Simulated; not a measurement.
Worked example: self-consistent single point of Sb₂Te₃ (R-3m, 5 atoms in the cell) in the unnamed code.

Method of the run: PBE, PAW files (plane waves; the unnamed code).

```
CELL_PARAMETERS angstrom
      2.19242     1.26579    10.79161
     -2.19242     1.26579    10.79161
      0.00000    -2.53159    10.79161
ATOMIC_POSITIONS crystal
  Sb 0.60420 0.60420 0.60420
  Sb 0.39580 0.39580 0.39580
  Te 0.78254 0.78254 0.78254
  Te 0.21746 0.21746 0.21746
  Te 0.00000 0.00000 0.00000
```

Reference input (self-consistent single point, DFT, PBE, plane waves, PAW files): basis.ecutwfc = 30.9 Ry; kpoints.mp_grid.grid = 7 7 7; hamiltonian.xc = pbe; hamiltonian.pseudopotentials = {kind: paw} (an earlier, softer set of the program's PAW files); scf.occupations.method = cold; scf.occupations.width = 0.0037 Ry. This run's input differs from it in these lines:

Unnamed-code input:
```diff
@@ -20,3 +20,3 @@
 scf:
-  occupations: { method: cold, width: 0.0037 Ry }
+  occupations: { method: fermi_dirac, width: 0.022 Ry }
 output:
```

The program printed (abridged):

```
SCF iter   1: F=—  HF=-33910.128432 eV  |F-HF|=—  |Δ(HF+E_count)|=         —  Δρ=1.38e-2  dr2=5.09e-1  ethr=3.10e-3  ⟨swp⟩=14.0  Hψ=12152  notcnv=0
all-band conjugate gradients solve this SCF's bands
preconditioner: auto → LDOS
SCF iter   2: F=—  HF=-33910.104282 eV  |F-HF|=—  |Δ(HF+E_count)|=   2.41e-2  Δρ=5.34e-3  dr2=1.55e-1  ethr=6.53e-4  ⟨swp⟩=2.4  Hψ=3734  notcnv=0
   [... lines left out ...]
SCF iter   5: F=—  HF=-33910.066441 eV  |F-HF|=—  |Δ(HF+E_count)|=   6.59e-5  Δρ=7.00e-5  dr2=8.48e-6  ethr=5.78e-7  ⟨swp⟩=3.0  Hψ=4217  notcnv=0
SCF iter   6: F=—  HF=-33910.066467 eV  |F-HF|=—  |Δ(HF+E_count)|=   2.65e-5  Δρ=2.13e-5  dr2=2.48e-6  ethr=1.09e-8  ⟨swp⟩=2.0  Hψ=3593  notcnv=0
SCF iter   7: F=—  HF=-33910.066468 eV  |F-HF|=—  |Δ(HF+E_count)|=   1.73e-7  Δρ=6.40e-6  dr2=1.24e-7  ethr=3.18e-9  ⟨swp⟩=2.3  Hψ=3010  notcnv=0
SCF iter   8: F=-33910.066468 eV  HF=-33910.066468 eV  |F-HF|=4.61e-9  |Δ(HF+E_count)|=   2.72e-8  Δρ=1.57e-6  dr2=3.09e-9  ethr=1.28e-10  ⟨swp⟩=9.0  Hψ=9749  notcnv=0
SCF 1 converged in 8 iterations: F = -33910.066468 eV  dr2 = 3.09e-9
Free energy (F): -33910.066468 eV
Internal energy: -33909.552809 eV  (E = F + TS)
E sigma→0 (E₀):  -33909.809638 eV
Entropy (-TS):   -0.513659 eV (-102.732 meV/atom)
Fermi energy:    7.899081 eV
--- Forces (eV/Å), atoms counted from 1 ---
  atom   1  Sb    -0.00000000    -0.00000000    -0.10831367
  atom   2  Sb     0.00000000     0.00000000     0.10831367
  atom   3  Te    -0.00000000    -0.00000000    -0.23656401
  atom   4  Te     0.00000000     0.00000000     0.23656401
  atom   5  Te    -0.00000000    -0.00000000     0.00000000
--- Stress (GPa, compression-positive) ---
       -1.371447       0.000000      -0.000000
        0.000000      -1.371447      -0.000000
       -0.000000      -0.000000      -1.755805
  P = ⅓ Tr σ = -1.4996 GPa (-14.996 kbar)
  The stress holds the Pulay correction. Without it, at fixed plane waves, as pw.x and ABINIT print it: P = -1.5179 GPa
```

The run converged in 8 iterations. Against the reference run the free energy drops by 29.6 meV/atom, the pressure goes from -1.67 to -1.50 GPa and the largest force goes from 0.258 to 0.237 eV/Å.

The starting cell comes from a database of computed structures (which also holds hypothetical and non-ambient phases and stackings), without a prior relaxation at this level. Its lattice was rescaled by a random factor within 2.5 % of one. Spin-orbit coupling is off. The unnamed code's pressure includes its estimate of the finite-basis (Pulay) stress. A gap is left out here, as mesh or smearing make it unsure.
